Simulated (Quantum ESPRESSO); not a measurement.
Quantum ESPRESSO run on MnSb (P3m1, 4 atoms in the cell): self-consistent single point.

Level of theory: PBE, PSlibrary ultrasoft (PBE, semicore) pseudopotentials (plane waves; Quantum ESPRESSO 7.5).

```xyz
4
Lattice="2.0712 -3.5874 0.0000 2.0712 3.5874 0.0000 0.0000 0.0000 5.8074" Properties=species:S:1:pos:R:3 pbc="T T T"
Mn     0.0000     0.0000     2.9537
Mn     0.0000     0.0000     0.0000
Sb     2.0712     1.1958     1.4518
Sb     2.0712    -1.1958     4.3555
```
Moments meant for the start (each program seeds them in its own way; μB, in the order of the atoms Mn Mn Sb Sb): 3.5 3.5 0.0 0.0.

Reference input (self-consistent single point, DFT, PBE, plane waves, SSSP 1.1.2 efficiency (PBE) pseudopotentials): ecutwfc = 50 Ry; ecutrho = 400 Ry; occupations = smearing; smearing = gauss; degauss = 0.0073499 Ry; nspin = 2; potentials = {Mn: mn_pbe_v1.5.uspp.F.UPF, Sb: sb_pbe_v1.4.uspp.F.UPF}; K_POINTS = automatic 3 3 2 0 0 0; conv_thr = 1e-09 Ry; mixing_beta = 0.2. This run's input differs from it in these lines:

```diff
@@ -13,4 +13,4 @@
   ntyp = 2,
-  ecutwfc = 50,
-  ecutrho = 400,
+  ecutwfc = 29,
+  ecutrho = 348,
   occupations = 'smearing',
@@ -26,4 +26,4 @@
 ATOMIC_SPECIES
-Mn    54.9380  mn_pbe_v1.5.uspp.F.UPF
-Sb   121.7600  sb_pbe_v1.4.uspp.F.UPF
+Mn    54.9380  Mn.pbe-spn-rrkjus_psl.1.0.0.UPF
+Sb   121.7600  Sb.pbe-dn-rrkjus_psl.1.0.0.UPF
 ATOMIC_POSITIONS {crystal}
```

Output, abridged:

```
     Self-consistent Calculation

     iteration #  1     ecut=    29.00 Ry     beta= 0.20

     Threshold (ethr) on eigenvalues was too large:
     Diagonalizing with lowered threshold

     total energy              =    -791.68537221 Ry
     estimated scf accuracy    <       0.44694234 Ry

     total magnetization       =     6.11 Bohr mag/cell
     absolute magnetization    =     6.79 Bohr mag/cell

     iteration #  2     ecut=    29.00 Ry     beta= 0.20

     negative rho (up, down):  1.079E-03 6.155E+01

     total energy              =    -379.49354669 Ry
     estimated scf accuracy    <    3483.26849257 Ry

   [... lines left out ...]

     negative rho (up, down):  9.387E+01 9.387E+01

     total energy              =    8613.79880848 Ry
     estimated scf accuracy    <   27165.63521910 Ry

     total magnetization       =    -0.00 Bohr mag/cell
     absolute magnetization    =     0.00 Bohr mag/cell

     iteration #100     ecut=    29.00 Ry     beta= 0.20

     negative rho (up, down):  9.374E+01 9.374E+01

     total energy              =    8578.81338485 Ry
     estimated scf accuracy    <   27152.99536605 Ry

     total magnetization       =    -0.00 Bohr mag/cell
     absolute magnetization    =     0.00 Bohr mag/cell
     End of self-consistent calculation

     convergence NOT achieved after 100 iterations: stopping

   JOB DONE.
```

The run ended unconverged after 100 iterations. 

The starting cell has typed, rounded lattice constants, without a prior relaxation at this level. Its lattice was rescaled by up to half a per cent. One atom was moved a little off its site on purpose.

Cost on one core of a shared machine: roughly 5 min.
